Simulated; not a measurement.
Unnamed-code run on the (100) slab of Mg2Ge (cut from a parent of space group no. 225; 12 atoms in the cell): self-consistent single point.

Method of the run: PBE-D4, PAW files (plane waves; the unnamed code).

```
Mg2Ge
1.0
    4.56182     0.00000     0.00000
   -4.56182     4.56182     0.00000
    0.00000     0.00000    23.14500
Ge Mg
4 8
Direct
  0.00000   0.00000   0.46560
  0.00000   0.50000   0.32802
  0.00000   0.00000   0.74077
  0.00000   0.50000   0.60318
  0.50000   0.00000   0.25923
  0.50000   0.50000   0.25923
  0.50000   0.50000   0.39682
  0.50000   0.00000   0.39682
  0.50000   0.00000   0.53440
  0.50000   0.50000   0.53440
  0.50000   0.50000   0.67198
  0.50000   0.00000   0.67198
```

Reference input (self-consistent single point, DFT, PBE, plane waves, PAW files): basis.ecutwfc = 420 eV; kpoints.mp_grid.grid = 5 5 1; hamiltonian.xc = pbe; hamiltonian.pseudopotentials = {kind: paw} (the program's default PAW files); scf.occupations.method = gaussian; scf.occupations.width = 0.1 eV. This run's input differs from it in these lines:

```diff
@@ -24,2 +24,3 @@
   xc: pbe
+  dispersion: d4
   pseudopotentials: { paw: { folder: ./paw }, kind: paw }
```

The program printed (abridged):

```
SCF iter   1: F=—  HF=-32574.475989 eV  |F-HF|=—  |Δ(HF+E_count)|=         —  Δρ=2.55e-2  dr2=4.21e1  ethr=3.10e-3  ⟨swp⟩=12.3  Hψ=2331  notcnv=0  defer=2
all-band conjugate gradients solve this SCF's bands
preconditioner: auto → LDOS
SCF iter   2: F=—  HF=-32572.497194 eV  |F-HF|=—  |Δ(HF+E_count)|=    1.98e0  Δρ=1.06e-2  dr2=4.20e0  ethr=3.10e-3  ⟨swp⟩=3.0  Hψ=736  notcnv=0  defer=38
   [... lines left out ...]
SCF iter  10: F=—  HF=-32572.134973 eV  |F-HF|=—  |Δ(HF+E_count)|=   5.89e-5  Δρ=1.57e-5  dr2=3.30e-6  ethr=1.91e-8  ⟨swp⟩=2.0  Hψ=708  notcnv=0  defer=49
SCF iter  11: F=—  HF=-32572.134973 eV  |F-HF|=—  |Δ(HF+E_count)|=   6.07e-7  Δρ=5.29e-6  dr2=6.33e-7  ethr=2.43e-9  ⟨swp⟩=2.0  Hψ=629  notcnv=0  defer=49
SCF iter  12: F=—  HF=-32572.134973 eV  |F-HF|=—  |Δ(HF+E_count)|=   9.91e-9  Δρ=2.17e-6  dr2=1.23e-7  ethr=4.65e-10  ⟨swp⟩=2.0  Hψ=628  notcnv=0  defer=49
SCF iter  13: F=-32572.134973 eV  HF=-32572.134973 eV  |F-HF|=1.42e-8  |Δ(HF+E_count)|=   1.12e-8  Δρ=1.01e-6  dr2=1.93e-8  ethr=7.35e-11  ⟨swp⟩=15.2  Hψ=2250  notcnv=0
SCF 1 converged in 13 iterations: F = -32572.134973 eV  dr2 = 1.93e-8
Free energy (F): -32572.134973 eV
Internal energy: -32572.101359 eV  (E = F + TS)
E sigma→0 (E₀):  -32572.118166 eV
Entropy (-TS):   -0.033614 eV (-2.801 meV/atom)
Fermi energy:    1.621364 eV
--- Forces (eV/Å), atoms counted from 1 ---
  atom   1  Ge     0.00000000    -0.00000000    -0.15068896
  atom   2  Ge     0.00000000     0.00000000    -0.03598913
  atom   3  Ge     0.00000000     0.00000000    -0.27536346
  atom   4  Ge    -0.00000000     0.00000000    -0.40180520
  atom   5  Mg     0.00000000     0.00000000    -0.02192070
  atom   6  Mg    -0.00000000     0.00000000    -0.02192070
  atom   7  Mg     0.00000000     0.00000000     0.09574436
  atom   8  Mg    -0.00000000    -0.00000000     0.09574436
   [... lines left out ...]
  atom  12  Mg    -0.00000000     0.00000000     0.26526672
--- Stress (GPa, compression-positive) ---
       -1.235847       0.000000       0.000000
        0.000000      -1.235847       0.000000
        0.000000       0.000000      -0.079389
  P = ⅓ Tr σ = -0.8504 GPa (-8.504 kbar)
  The stress holds the Pulay correction. Without it, at fixed plane waves, as pw.x and ABINIT print it: P = -0.8560 GPa
```

The run converged in 13 iterations. Against the reference run the largest force goes from 0.380 to 0.402 eV/Å.

The starting cell comes from a database of computed structures (which also holds hypothetical and non-ambient phases and stackings), without a prior relaxation at this level. The slab is cut from that crystal, and its faces are unrelaxed. Its lattice was rescaled in the plane by a random factor within 2.5 % of one. Spin polarisation is off, though cut faces can carry moments; the slab shows no gap. The two faces of this cut differ, and no dipole correction was used.

Cost on one core of a shared machine: roughly 30 s.

Keys are those of the unnamed code.
